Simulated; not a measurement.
This input is the reference run, Ir in the fcc (Cu type) structure (space group Fm-3m, No. 225), computed with PBE (PAW; 420 eV plane waves; no SOC):

Input:
```yaml
crystal:
  lattice:
    - [0, 1.9354236665, 1.9354236665]
    - [1.9354236665, 0, 1.9354236665]
    - [1.9354236665, 1.9354236665, 0]
  atoms:
    - { symbol: Ir, position: [0, 0, 0] }
basis: { ecutwfc: 420, ecutrho_ratio: 4, xc_grid: 2, fft_grid_basis: typed }
kpoints: { mp_grid: { grid: [21, 21, 21] } }
hamiltonian:
  xc: pbe
  dispersion: none
  pseudopotentials: { kind: paw }
scf: { occupations: { method: fermi_dirac, width: 0.05 }, convergence: { dr2_threshold: 0.0000000001 } }
output: { forces: true, stress: true }
checkpoint: { write: state.ck, write_every: 1000 }
```

### Question
Write the input for this change: a free-standing slab of 2 layers (2 atoms, 1 a layer) is cut normal to [111], with 15 Å of vacuum and the in-plane cell held at bulk.

### Answer
Input:
```yaml
crystal:
  lattice:
    - [2.7371023981, 0, 0]
    - [1.3685511991, 2.3704002095, 0]
    - [0, 0, 17.2348347497]
  atoms:
    - { symbol: Ir, position: [0.3333333333, -0.1666666667, 0.435165182] }
    - { symbol: Ir, position: [1, -0.5, 0.564834818] }
basis: { ecutwfc: 420, ecutrho_ratio: 4, xc_grid: 2, fft_grid_basis: typed }
kpoints: { mp_grid: { grid: [19, 19, 1] } }
hamiltonian:
  xc: pbe
  dispersion: none
  pseudopotentials: { kind: paw }
scf: { occupations: { method: fermi_dirac, width: 0.05 }, convergence: { dr2_threshold: 0.0000000002 } }
relax: { f_tol: 0.01, max_steps: 50 }
output: { forces: true, stress: true }
checkpoint: { write: state.ck, write_every: 1000 }
```
This is the input that was run; other choices of cell and start would serve too.

No phonon test of stability was made. The final runs are not spin-polarised.
